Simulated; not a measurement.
# What pressure 22.5 GPa does to TiB2

Consider TiB2 (space group P6/mmm, No. 191; a = 3.017 Å, c = 3.185 Å).

Modification: a hydrostatic pressure of 22.5 GPa.

Computed with an electronic-structure code, PBEsol, PAW, cutoff 420 eV, without spin-orbit coupling. k-mesh 13×13×10 (Γ-centred); smearing 0.05 eV (Fermi–Dirac).

The density increases by 0.353 g/cm³ (4.59 g/cm³ → 4.95 g/cm³) and the c/a ratio falls by 0.010 (1.056 → 1.046). The enthalpy H = E + PV relative to the base's energy is +1.13 eV/atom and the band gap remains zero.

Final structure:

```
TiB2
1.0
    2.95314     0.00000     0.00000
   -1.47657     2.55750     0.00000
    0.00000     0.00000     3.08776
Ti B
1 2
Cartesian
  0.00000   0.00000   0.00000
  1.47657   0.85250   1.54388
  0.00000   1.70500   1.54388
```

Cost of the whole job for the changed cell (relaxation, final SCF and bands): very roughly 21 core-seconds.

A case with no gap was solved on a k-mesh chosen for an insulator, which is coarse for it. Load acts through the strain it causes; cell and atoms are relaxed under it. Stability against distortions was not tested. Competing high-pressure phases were not computed. The final runs are not spin-polarised.
